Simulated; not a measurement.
A run: Si with a change (biaxial strain +0.50 %, plane normal [001], relaxed out of plane); DFT with PBE, PAW potentials and a 420 eV plane-wave cutoff, no SOC.

Input:

Input:
```yaml
crystal:
  lattice:
    - [3.8874329676, 0, 0]
    - [0, 3.8874329676, 0]
    - [1.9437164838, -1.9437164838, 2.7283165545]
  atoms:
    - { symbol: Si, position: [0, 0, 0] }
    - { symbol: Si, position: [0.75, 0.75, 0.5] }
basis: { ecutwfc: 420, ecutrho_ratio: 4, xc_grid: 2, fft_grid_basis: typed }
kpoints: { mp_grid: { grid: [10, 10, 10] } }
hamiltonian:
  xc: pbe
  dispersion: none
  pseudopotentials: { kind: paw }
scf: { occupations: { method: fermi_dirac, width: 0.05 } }
relax: { f_tol: 0.005, max_steps: 50, cell: { stress_tol: 0.01, fix: [a, b, gamma] } }
output: { forces: true, stress: true }
checkpoint: { write: state.ck, write_every: 1000 }
```

Output (explanatory and most iteration lines left out):

```
Relaxation: its limit of steps is 50 (relax.max_steps)
Pseudopotential: Si, paw, valence charge 4
Crystal: 2 atoms, lattice volume = 41.231 Å³
Basis set: ecut = 420 eV, 853 PW (Γ), exchange–correlation on 54×54×54 points (8 copies of the dense FFT grid, shifted against one another)
Bands: 8, of which v1, the nominal top of the filled ones, is band 4 counted from 1 (3 counted from 0)
Symmetry: 16 space group operations
Space group: I41/amd (ITA 141), of the structure as read, at distance tolerance 3.5e-5 Å
k-points: 102 of 1000
Functional: x = pbe(κ = 0.804, μ = 0.2195149727645171), c = pbe(β = 0.06672455060314922)
SCF iter   1: F=—  HF=-1271.618165 eV  |F-HF|=—  |Δ(HF+E_count)|=         —  Δρ=1.37e-3  dr2=5.37e-4  ethr=1.77e-3  ⟨swp⟩=6.0  Hψ=7243  notcnv=0
SCF iter   2: F=—  HF=-1271.618484 eV  |F-HF|=—  |Δ(HF+E_count)|=   3.19e-4  Δρ=5.60e-4  dr2=7.95e-5  ethr=6.71e-6  ⟨swp⟩=1.9  Hψ=1920  notcnv=0
SCF 1 converged in 6 iterations: F = -1271.618538 eV  dr2 = 1.53e-11
relax step   1: F+E_penalty+E_count = -1271.61853793 eV  Δ(F+E_penalty+E_count) = +0.000e0 eV  max|allowed force component| = 6.939e-18 eV/Å  Δτ_max = 0.0000 Å  P = -0.658 GPa  Ω = 41.231 Å³  fix = [a, b, gamma]  reactions: a -0.895, b -0.895 GPa  (6 SCF iters, dr2 threshold 1.00e-7 eV, accepted)
[... steps on the carried basis left out ...]
relax step   3: F+E_penalty+E_count = -1271.61857429 eV  Δ(F+E_penalty+E_count) = -6.804e-7 eV  max|allowed force component| = 0.000e0 eV/Å  Δτ_max = 0.0000 Å  P = -0.552 GPa  Ω = 41.180 Å³  energy of the carried Pulay correction = +6.800e-6 eV  fix = [a, b, gamma]  reactions: a -0.827, b -0.827 GPa  (3 SCF iters, dr2 threshold 4.78e-10 eV, accepted)
Crystal: 2 atoms, lattice volume = 41.180 Å³
SCF iter   1: F=—  HF=-1271.618562 eV  |F-HF|=—  |Δ(HF+E_count)|=         —  Δρ=1.57e-6  dr2=3.66e-10  ethr=8.93e-8  ⟨swp⟩=3.1  Hψ=9691  notcnv=0
SCF iter   2: F=—  HF=-1271.618566 eV  |F-HF|=—  |Δ(HF+E_count)|=   4.59e-6  Δρ=6.35e-7  dr2=3.42e-11  ethr=4.58e-12  ⟨swp⟩=3.4  Hψ=1626  notcnv=0
SCF 4 converged in 4 iterations: F = -1271.618566 eV  dr2 = 2.39e-13
SCF converged after 4 iterations
Free energy (F): -1271.618566 eV
Internal energy: -1271.618549 eV  (E = F + TS)
E sigma→0 (E₀):  -1271.618558 eV
Entropy (-TS):   -0.000017 eV (-0.009 meV/atom)
Fermi energy:    6.234606 eV
--- Forces (eV/Å), atoms counted from 1 ---
  atom   1  Si     0.00000000     0.00000000    -0.00000000
  atom   2  Si     0.00000000     0.00000000    -0.00000000
--- Stress (GPa, compression-positive) ---
       -0.827409       0.000000       0.000000
        0.000000      -0.827409       0.000000
        0.000000       0.000000      -0.000848
  P = ⅓ Tr σ = -0.5519 GPa (-5.519 kbar)
--- Relaxed structure (3 steps of the walk, 3 accepted, 1 SCFs on fresh bases) ---
  cell:  # Å, volume = 41.1795 Å³
    - [3.8874329676, 0.0, 0.0]
    - [0.0, 3.8874329676, 0.0]
    - [1.9437164838, -1.9437164838, 2.724929782481969]
  atoms:
    - { symbol: Si, position: [0.0, 0.0, 0.0] }
    - { symbol: Si, position: [0.75, 0.7499999999999999, 0.49999999999999994] }
```

Whether these cells are dynamically stable was not tested. The cell was made from Si in the diamond structure (space group Fd-3m, No. 227) by this change: biaxial strain +0.50 %, plane normal [001], relaxed out of plane.
